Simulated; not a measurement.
Base system: SiC (space group Pnma, No. 62; a = 5.875 Å, b = 3.141 Å, c = 5.197 Å).

(Cell as relaxed with PBE.)

Levels (PAW): PBE (420 eV, scalar-relativistic without spin-orbit coupling); PBEsol (420 eV, scalar-relativistic without spin-orbit coupling).

Each level relaxes its own structure.

```json
[
 {"base": "volume per atom", "PBE": "11.99 Å³", "PBEsol": "11.79 Å³"},
 {"base": "band gap", "PBE": "2.54 eV", "PBEsol": "2.49 eV"}
]
```

Now apply this change: electron doping at 2.0×10^21 cm⁻³ (0.192 per cell), with a uniform compensating background at fixed cell and a 300 K Fermi–Dirac width.

```csv
quantity,PBE,PBEsol
Fermi level relative to the doped band's edge (positive inside the band; to 0.05 eV),+0.40 eV,…
gap between the host's bands,2.52 eV,…
shift of the gap caused by the change,-0.03 eV,…
```

Given the PBE results, estimate those of PBEsol.


- Fermi level relative to the doped band's edge (positive inside the band; to 0.05 eV), PBEsol: +0.40 eV
- gap between the host's bands, PBEsol: 2.47 eV
- shift of the gap caused by the change, PBEsol: -0.02 eV

PBE's gap between the host's bands lies 0.05 eV above PBEsol's; the two agree on the Fermi level from band edge and shift of the gap caused by the change. Neither level is exact; PBEsol is the comparison here, not a measurement.

Carriers are added with a uniform compensating background; total energy and stress of such cells depend on the potential's zero and are not compared. Each relaxation kept the symmetry of its starting cell; stability was not tested. SiC in this structure type is a model phase that may not exist. This is not the ambient-pressure structure of SiC.
